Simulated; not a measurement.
Consider this model of amorphous IGZO (In6Ga12Zn6O33).

```yaml
crystal:
  lattice:
    - [8.96921, 0.00000, 0.00000]
    - [0.00000, 8.96921, 0.00000]
    - [0.00000, 0.00000, 8.96921]
  atoms:
    - { symbol: In, position: [0.74868, 0.09669, 0.49047] }
    - { symbol: In, position: [0.78674, 0.82340, 0.24583] }
    - { symbol: In, position: [0.13617, 0.08224, 0.08265] }
    - { symbol: In, position: [0.18067, 0.75784, 0.83433] }
    - { symbol: In, position: [0.81179, 0.90050, 0.90093] }
    - { symbol: In, position: [0.88264, 0.69110, 0.57348] }
    - { symbol: Ga, position: [0.37142, 0.76847, 0.19202] }
    - { symbol: Ga, position: [0.57148, 0.51088, 0.70337] }
    - { symbol: Ga, position: [0.04401, 0.13045, 0.74436] }
    - { symbol: Ga, position: [0.94987, 0.49147, 0.85107] }
    - { symbol: Ga, position: [0.43811, 0.22489, 0.60144] }
    - { symbol: Ga, position: [0.74861, 0.24680, 0.81327] }
    - { symbol: Ga, position: [0.31081, 0.37923, 0.89476] }
    - { symbol: Ga, position: [0.61353, 0.54218, 0.03809] }
    - { symbol: Ga, position: [0.14802, 0.50224, 0.14840] }
    - { symbol: Ga, position: [0.83746, 0.43796, 0.25886] }
    - { symbol: Ga, position: [0.73471, 0.15439, 0.14355] }
    - { symbol: Ga, position: [0.47658, 0.83281, 0.58600] }
    - { symbol: Zn, position: [0.44668, 0.01670, 0.89232] }
    - { symbol: Zn, position: [0.17322, 0.52541, 0.57792] }
    - { symbol: Zn, position: [0.41258, 0.05461, 0.29988] }
    - { symbol: Zn, position: [0.41260, 0.44956, 0.35519] }
    - { symbol: Zn, position: [0.13180, 0.92559, 0.46642] }
    - { symbol: Zn, position: [0.10271, 0.25259, 0.39867] }
    - { symbol: O, position: [0.17097, 0.06442, 0.30294] }
    - { symbol: O, position: [0.10655, 0.98335, 0.87813] }
    - { symbol: O, position: [0.15204, 0.13676, 0.57713] }
    - { symbol: O, position: [0.89377, 0.00629, 0.10391] }
    - { symbol: O, position: [0.67336, 0.35932, 0.15057] }
    - { symbol: O, position: [0.43509, 0.24145, 0.39574] }
    - { symbol: O, position: [0.84162, 0.06145, 0.71194] }
    - { symbol: O, position: [0.37296, 0.96097, 0.09558] }
    - { symbol: O, position: [0.65525, 0.10595, 0.94509] }
    - { symbol: O, position: [0.39135, 0.46267, 0.58804] }
    - { symbol: O, position: [0.13201, 0.74804, 0.58782] }
    - { symbol: O, position: [0.93256, 0.71921, 0.82130] }
    - { symbol: O, position: [0.36342, 0.20522, 0.79781] }
    - { symbol: O, position: [0.95699, 0.27066, 0.87264] }
    - { symbol: O, position: [0.73470, 0.46590, 0.86245] }
    - { symbol: O, position: [0.88891, 0.89921, 0.44710] }
    - { symbol: O, position: [0.23252, 0.31404, 0.07574] }
    - { symbol: O, position: [0.39342, 0.83638, 0.77755] }
    - { symbol: O, position: [0.64547, 0.02421, 0.28039] }
    - { symbol: O, position: [0.54357, 0.02978, 0.59373] }
    - { symbol: O, position: [0.68797, 0.74742, 0.04560] }
    - { symbol: O, position: [0.95905, 0.47518, 0.62848] }
    - { symbol: O, position: [0.46487, 0.51652, 0.89151] }
    - { symbol: O, position: [0.63498, 0.69390, 0.62277] }
    - { symbol: O, position: [0.64212, 0.30663, 0.64041] }
    - { symbol: O, position: [0.16516, 0.51704, 0.83695] }
    - { symbol: O, position: [0.87728, 0.24736, 0.33961] }
    - { symbol: O, position: [0.48246, 0.59139, 0.20723] }
    - { symbol: O, position: [0.81112, 0.61534, 0.35330] }
    - { symbol: O, position: [0.20043, 0.69843, 0.09596] }
    - { symbol: O, position: [0.17378, 0.45634, 0.35206] }
    - { symbol: O, position: [0.38074, 0.84054, 0.39498] }
    - { symbol: O, position: [0.95218, 0.49401, 0.09011] }
```

Methods: PBE, scalar-relativistic without spin-orbit coupling; HSE06, scalar-relativistic without spin-orbit coupling. Neutral PBE cell: relaxed at the zone centre alone; pressure and energy on a 2×2×2 Γ-centred mesh; Fermi-Dirac width 0.02 eV; no spin polarisation. Exact exchange is cut at the faces of this 9 Å cell, which leaves hybrid gaps a finite-size error.

It comes from a melt-quench run on a machine-learned potential (CHGNet), relaxed afterwards by DFT. O atoms were pushed apart during the dynamics, to hinder bonds among them. It is the lowest in DFT energy of 2 quenches. It is a model cell: composition and starting density were chosen by hand, and all elements were melted together. No dispersion term was used. The simulated quench is rapid and tends to freeze in more defects than a deposited or slowly cooled glass has. A cell of this size samples the disorder only roughly. The volume was free in the relaxation, at fixed shape.

Give the pressure, the energy against reference phases and the spacing of the highest filled and lowest empty levels.


```yaml
Pressure on a 2×2×2 Γ-centred mesh: 0.12 GPa
Largest force and stress component on that mesh (the relaxation ran on the zone centre alone): 0.10 eV/Å and 3.2 GPa
Energy relative to spinel ZnGa2O4 + bixbyite In2O3 (lowest mix at this level among the phases computed, not always the ambient ones): 0.173 eV/atom
Level gap on a 2×2×2 Γ-centred mesh (PBE): 0.78 eV
Level gap at the zone centre (PBE): 0.87 eV
Level gap at the zone centre (HSE06): 2.34 eV
Distance between the nearest levels spread over more than a fifth of the atoms or a third of the atoms of their main element (six at least) (PBE, zone centre): 0.93 eV
```

At PBE and the zone centre, how localised are the states just below and above the Fermi level (participation number: the atoms over which a state spreads)?

The highest filled state is spread over 4.6 atoms' worth, largest on O46, with weights by element (charge in smoothed Voronoi cells) O 0.85, Zn 0.11, Ga 0.02. The lowest empty state is spread over 50.7 atoms' worth, largest on In5, with weights by element (charge in smoothed Voronoi cells) O 0.52, Ga 0.19, In 0.18.

At PBE the levels at the filled edge of the gap are localised (band-tail or defect states).

Neighbours within In-In 3.12 Å, In-Ga 2.90 Å, In-Zn 2.90 Å, In-O 2.62 Å, Ga-Ga 2.68 Å, Ga-Zn 2.68 Å, Ga-O 2.46 Å, Zn-Zn 2.68 Å, Zn-O 2.58 Å, O-O 1.58 Å count as bonded. Two cations that share two anions don't count as bonded, nor two that share one unless they lie closer than In-In 3.04 Å, In-Ga 2.82 Å, In-Zn 2.82 Å, Ga-Ga 2.61 Å, Ga-Zn 2.61 Å, Zn-Zn 2.61 Å.
